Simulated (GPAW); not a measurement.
Short convergence ladders for ZrB2 (P6mm, 3 atoms in the cell)

```
ZrB2
1.0
    1.59292    -2.75903     0.00000
    1.59292     2.75903     0.00000
    0.00000     0.00000     3.54765
Zr B
1 2
Direct
  0.00000   0.00000   0.01409
  0.33333   0.66667   0.50000
  0.66667   0.33333   0.50000
```

Base method: PBE, GPAW PAW datasets PBE (gpaw-data 1.0.1) (plane waves; GPAW).

Base settings: mode = pw; ecut = 900 eV; xc = PBE; kpts = 6 6 4; mesh shift (steps) = 0 0 0; occupations.name = fermi-dirac; occupations.width = 0.1 eV; nbands = -9; symmetry.symmorphic = false; symmetry.tolerance = 0.0005.

The count of work is k-points × plane waves × bands × iterations; it is no time. Core times come from one kind of shared machine, to one figure; runs under 30 s give none.

**The k-point mesh**

The second cell is the first with its lattice scaled by 0.98.

Only quantities that move along the ladder and can be compared are tabulated.

```csv
kpts,free energy less the last step's (meV/atom),energy of the compressed cell less the first (meV/atom),largest difference of a force vector from the last step's (eV/Å),count of work / last
2 2 2,169.11,17.10,0.898,0.030
3 3 2,-19.18,14.83,0.179,0.041
3 3 3,-15.03,14.96,0.056,0.041
5 5 4,7.84,17.57,0.046,0.10
6 6 4,13.49,17.77,0.063,0.15
7 7 5,6.64,17.58,0.022,0.17
8 8 7,0.32,16.95,0.003,0.28
14 14 11,0.00,17.01,0.000,1.0
```

Coarsest kpts that holds the energy of the compressed cell less the first within 1 meV/atom of the last step, with all finer ones: 5 5 4, at 0.10 of the last step's count of work; the step before is off by 2.0 meV/atom.

Coarsest kpts that holds the forces within 0.02 eV/Å of the last step, with all finer ones: 8 8 7, at 0.28 of the last step's count of work; the step before is off by 0.022 eV/Å.

Coarsest kpts that holds the free energy within 1 meV/atom of the last step, with all finer ones: 8 8 7, at 0.28 of the last step's count of work; the step before is off by 6.6 meV/atom.

The energy difference between the two cells stays within 1 meV/atom of the last step's from 5 5 4 on, the total only from 8 8 7 on: much of the error is common to both cells and cancels.

Two neighbours can agree and both be off: 3 3 2 and 3 3 3 differ by 0.13 meV/atom in the energy of the compressed cell less the first, yet lie about 2.0 meV/atom from the last step.

**The k-point mesh at a smearing width of 0.3 eV**

In this ladder: occupations.width = 0.3 eV.

Only quantities that move along the ladder and can be compared are tabulated.

| kpts | free energy less the last step's (meV/atom) | largest difference of a force vector from the last step's (eV/Å) | count of work / last | core time / last (rough) |
|---|---|---|---|---|
| 4 4 3 | 11.84 | 0.039 | 0.029 | – |
| 5 5 4 | 6.93 | 0.028 | 0.047 | – |
| 6 6 5 | 4.71 | 0.017 | 0.065 | – |
| 9 9 7 | 0.50 | 0.001 | 0.15 | 0.2 |
| 13 13 10 | -0.04 | 0.000 | 0.39 | 0.4 |
| 19 19 15 | 0.00 | 0.000 | 1.0 | 1 |

Coarsest kpts that holds the forces within 0.01 eV/Å of the last step, with all finer ones: 9 9 7, at 0.15 of the last step's count of work and about 0.2 of the last step's time; the step before is off by 0.017 eV/Å.

Coarsest kpts that holds the free energy within 1 meV/atom of the last step, with all finer ones: 9 9 7, at 0.15 of the last step's count of work and about 0.2 of the last step's time; the step before is off by 4.7 meV/atom.

**The mesh under tetrahedron occupations**

In this ladder: occupations.name = improved-tetrahedron-method; occupations.width = default.

Only quantities that move along the ladder and can be compared are tabulated.

```tsv
kpts	free energy less the last step's (meV/atom)	largest difference of a force vector from the last step's (eV/Å)	count of work / last	core time / last (rough)
5 5 4	8.41	0.001	0.032	–
6 6 5	9.55	0.041	0.048	–
8 8 6	-0.61	0.003	0.085	–
12 12 9	-0.38	0.002	0.20	0.2
18 18 14	-0.09	0.002	0.64	0.9
22 22 17	0.00	0.000	1.0	1
```

Coarsest kpts that holds the free energy within 5 meV/atom of the last step, with all finer ones: 8 8 6, at 0.085 of the last step's count of work; the step before is off by 9.6 meV/atom.

Coarsest kpts that holds the forces within 0.02 eV/Å of the last step, with all finer ones: 8 8 6, at 0.085 of the last step's count of work; the step before is off by 0.041 eV/Å.

On the base run: the starting cell has typed, rounded lattice constants, without a prior relaxation at this level. Its lattice was rescaled by up to half a per cent. One atom was moved a little off its site on purpose. Without a gap this mesh is coarse (it stands for a supercell whose shortest vector is 14 Å).
